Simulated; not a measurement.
# V_Os+V_Os in hcp Os

All values below come from PBE, PAW (plane waves to 420 eV). Cell and caveats: 48-site cell; 4×4×4 shifted k-points; start: the Os site; Os 2.75 Å away; not converged in cell size; the relaxation kept the symmetry of the starting site; relaxed from one start, so a lower configuration may exist; flagged in the runs: a host that isn't quite at rest in this cell.

Neighbours after relaxation, in Å: of the emptied site: Os 2.67, Os 2.67, Os 2.67, Os 2.67, Os 2.70, Os 2.70, Os 2.73, Os 2.75 (the shell may go on); of the emptied site: Os 2.67, Os 2.67, Os 2.67, Os 2.67, Os 2.70, Os 2.70, Os 2.74, Os 2.76 (the shell may go on).

Formation energies E_f are those of the neutral cell. Chemical conditions: host crystal and elements as references (Δμ(Os) = 0.00 eV; only phases computed here count, gases as isolated molecules at 0 K). Reference phases: Os: hcp Os.

The name describes the start; the neighbours show where the atoms ended.

| charge | moment (μB) | largest move off a lattice site (Å) | E_f, host crystal and elements as references (eV) |
|---|---|---|---|
| 0 | not spin-polarised | 0.05 | 5.99 |

Flagged in the runs: a host that isn't quite at rest in this cell.

All states together cost about 50 core-minutes (a rough figure).
